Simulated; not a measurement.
O on the 1x1 (0001) surface of hcp Y, one in a 1x1 cell, started at the site 'bridge Y-Y (span 3.7 Å)'

The numbers are results of PBE (plane waves to 420 eV, PAW), not measurements.

Slab: 5 atoms, 8.4 Å thick at the start under the adsorbate (thin: gaps and levels are the slab's own); k 10x10x1, smearing 0.1 eV, dipole-corrected; 2 atoms held, the rest relaxed; held to the start's symmetry, so lower structures may exist; no spin, no spin-orbit, no U, no dispersion correction. At the end it is bonded to 3 Y. In PBE it is, or lies within 0.03 eV of, the lowest of the starts that converged.

```yaml
adsorption energy against ½ O2(g): -6.13 eV
work_function_of_the_top_face: 2.73 eV
change_of_the_work_function: -0.62 eV
change_of_the_step_from_the_bottom_to_the_top_vacuum_level_against_the_clean_slab: -0.60 eV
energy_released_by_relaxation: 4.68 eV
height of the binding atom over the mean of the host atoms within 0.3 Å of the top one: 0.538 Å
nearest distance from the binding atom to each of the three nearest of the cell's four host atoms (periodic images not listed apart, so the 3 bonded Y are one entry): Y at 2.18 Å, Y at 3.69 Å, Y at 6.91 Å
largest_move_of_a_host_atom: 0.38 Å
caution: the clean host was not checked against rearrangement in a larger or rattled cell
note: in the relaxation the adsorbate left its starting site by 1.1 Å
cost: very roughly 6 core-minutes
```

A negative adsorption energy means that the adsorbate is more stable on the surface than in its reference.
